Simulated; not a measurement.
**What two layers a cell, second turned by 180° and shifted by a/√3 one way, start P6_3/mmc does to MoS2**

The reference is MoS₂ in the 3R-MoS2 type structure (space group R3m, No. 160; a = 3.153 Å, c = 17.991 Å (hexagonal axes); layered, stacked along the Cartesian z axis).

The change: the layers are restacked (two layers a cell, second turned by 180° and shifted by a/√3 one way, start P6_3/mmc; a/√3 is a third of the long diagonal of a hexagonal layer's cell, and shifts in brackets are in units of the in-plane vectors) and relaxed, which kept the symmetry. Sulfur atoms of facing layers sit right atop each other here, so this is a hypothetical stacking and not 2H-MoS₂, which has the same space group.

Level of theory: PBE-D3(BJ), without spin-orbit coupling. Settings: 12×12×3 k-points, 0.05 eV Fermi–Dirac smearing, for the changed cell.

The volume per atom grows by 1.73 Å³, from 17.21 Å³ to 18.94 Å³ and the density decreases by 0.47 g/cm³ (5.15 g/cm³ → 4.68 g/cm³). The shortest interatomic distance hardly moves (239.9 pm against 240.0 pm) and the energy rises by 31 meV/atom. The band gap rises by 0.42 eV (0.77 eV → 1.19 eV) and the gap character (in this cell's own zone, which can be folded) comes out as indirect, Γ → K–Γ (47 % along).

Final structure:

```yaml
crystal:
  lattice:
    - [3.14956, 0.00000, 0.00000]
    - [-1.57478, 2.72760, 0.00000]
    - [0.00000, 0.00000, 13.22715]
  atoms:
    - { symbol: S, position: [0.00000, 0.00000, 0.13156] }
    - { symbol: Mo, position: [0.66667, 0.33333, 0.25000] }
    - { symbol: S, position: [0.00000, 0.00000, 0.36844] }
    - { symbol: S, position: [0.00000, 0.00000, 0.63156] }
    - { symbol: Mo, position: [0.33333, 0.66667, 0.75000] }
    - { symbol: S, position: [0.00000, 0.00000, 0.86844] }
```

Whether these cells are dynamically stable was not tested. k-point labels follow each cell's own Brillouin zone.
